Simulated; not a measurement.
We consider cubic perovskite CsHgCl3, described by PBEsol-D3(BJ) (PAW).

Run with plane-wave cutoff 520 eV, 10×10×10 k mesh, Fermi–Dirac smearing 0.05 eV, scalar-relativistic PAW data made under PBE.

Computed at the level's own relaxed cell.

**Question.** What does this level give for the volume per atom, bulk modulus, equilibrium lattice constant a and pressure derivative B′ of the bulk modulus?

**Answer.** 
- volume per atom: 28.27 Å³/atom
- bulk modulus: 37.9 GPa
- equilibrium lattice constant a: 5.209 Å
- pressure derivative B′ of the bulk modulus: 5.2

The run finds no gap: on the SCF mesh the bands overlap by 0.72 eV. Semilocal functionals underestimate gaps, so this does not show that the compound is a metal.

Measured, for comparison: equilibrium volume per atom 31.67 Å³/atom (temperature not stated, not corrected to a static lattice; as tabulated in Moreira and Dias (2007), arXiv:cond-mat/0703451). Computed (rounded) less measured: equilibrium volume per atom -10.7 %. For the largest miss, another phase or state or a fault of the measured value is possible beside the level's own.

Note: the relaxation could not lower the start's symmetry, so the cell can be a saddle point above a distorted one.

Spin–orbit coupling is not included; it can shift the bands, volumes and moduli.
